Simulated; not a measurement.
We look at the energy of the reaction as written. Reaction: 1/3 C6H6 (gas) → cell A. Negative: the products are lower in energy.

Cell A: a sheet of composition C2H2 laid out as a (111) plane of C (diamond, Fd-3m), 4 atoms, hexagonal cell of 2.53 Å (5.5 Å²), symmetry P-3m1 within 0.02 Å, 2.7 Å thick under 16 Å of vacuum, in-plane vectors held at the crystal's; planes from bottom to top: H | C × 2 | H; added, foreign or displaced atoms, above the top plane and below the bottom plane: two times H bound to 1 C at 1.11 Å; a model cell; spin state with PBE: run without spin, k-point mesh 13×13×1.
```xyz
4
Lattice="2.5255 0.0000 0.0000 -1.2628 2.1872 0.0000 0.0000 0.0000 18.6647" Properties=species:S:1:pos:R:3 pbc="T T T"
C      0.0000     0.0000     9.5624
C      0.0000     1.4581     9.1023
H      0.0000     0.0000    10.6719
H      0.0000     1.4581     7.9928
```

Reference: an isolated C6H6 molecule (singlet) in a box of 15 × 16 × 12 Å.
```xyz
12

C      0.0000     1.3968     0.0000
C      1.2097     0.6984     0.0000
C      1.2097    -0.6984     0.0000
C      0.0000    -1.3968     0.0000
C     -1.2097    -0.6984     0.0000
C     -1.2097     0.6984     0.0000
H      0.0000     2.4875     0.0000
H      2.1542     1.2437     0.0000
H      2.1542    -1.2437     0.0000
H      0.0000    -2.4875     0.0000
H     -2.1542    -1.2437     0.0000
H     -2.1542     1.2437     0.0000
```

Plane-wave PAW calculations with the program, its PAW set soft_1, cutoff 420 eV, 500 eV for r2SCAN. The structures are at rest with PBE, within the held lattices; other levels are single points on them. HSE06 runs on coarser k-point meshes, mended by the PBE difference between the two meshes. Neutral cells; Fermi-Dirac smearing of at most 0.05 eV in the solids, energies taken to zero width. The lattices are those relaxed with PBE or held as stated, so at other levels the solids can be strained, which adds to the spread. A dispersion term (D3(BJ), or D4 for r2SCAN) was computed beside these levels and is taken off wherever the name lacks it. Space groups of crystals are read within 0.01 Å. Static lattices, no vibrational contributions. The structures are the rest points that the relaxations reached, not proven lowest. Values are for these cell sizes. Cell A has symmetry P-3m1 within 0.02 Å and got no random move, so less symmetric positions, which may lie lower, weren't tried.

What value does r2SCAN give?

-0.40 eV, for 1/3 C6H6 (gas) → cell A.

What do the other levels give, and how wide is the spread?


```csv
Method,value (eV),less r2SCAN
PBE,-0.28,0.12
HSE06,-0.42,-0.02
```

The levels shown span 0.14 eV, from HSE06 (-0.42) to PBE (-0.28).
